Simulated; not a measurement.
Substrate model: beta-cristobalite SiO2(111) with single silanols, 2x2 cell, lowest Si atoms H-capped and held; cell 10.3 x 10.3 Å at 60°; in-plane lattice constant set by hand; about 7 Å thick over the host's atoms, 24 atoms held. Level of theory: PBE-D3(BJ) (plane waves to 420 eV, PAW). k mesh 1 x 1 x 1. The slab states were run without spin polarisation. Slab thickness, cell and mesh are as stated and are not converged limits. Energies are static: no zero-point or thermal part. Each state was relaxed from one prepared geometry.

End state of this step: HF opens a further Si-O bond of the cation that holds three F. Atoms near the product:

```
atom    x (Å)   y (Å)   z (Å)
------  -----  ------  ------
Si(4)   2.738   4.047   7.617
Si(12)  4.796   4.249  11.065
O(19)   3.154   2.538   7.144
O(27)   4.030   5.018   7.482
O(29)   6.601   4.569   6.910
O(36)   7.177   1.871   7.597
O(48)   4.945   8.510   9.249
H(49)   4.640   7.670   9.623
O(52)   2.392   4.065   9.227
H(53)   1.599   3.587   9.506
O(54)   5.430  -0.168   9.016
H(55)   4.660  -0.046   9.590
F(a0)   3.576   3.705  11.901
F(c0)   4.507   5.700  10.507
H(c1)   6.472   3.611   7.083
F(d0)   6.040   4.363  12.033
H(d1)   8.385   4.272   7.086
F(e0)   5.184   3.246   9.909
H(e1)   6.747   1.542   8.408
```

Q: What energy does it take to move SiF4 into the gas, one a cell, with the surface relaxed behind it, and what are its closest contacts before it leaves?

A: 0.33 eV. Its closest contacts to the rest of the cell: F(c0)...H(49) 2.16 Å, F(e0)...H(e1) 2.76 Å, F(a0)...O(52) 2.95 Å.

The cristobalite slab is an idealised model of a hydroxylated silica surface, not a relaxed bulk phase.
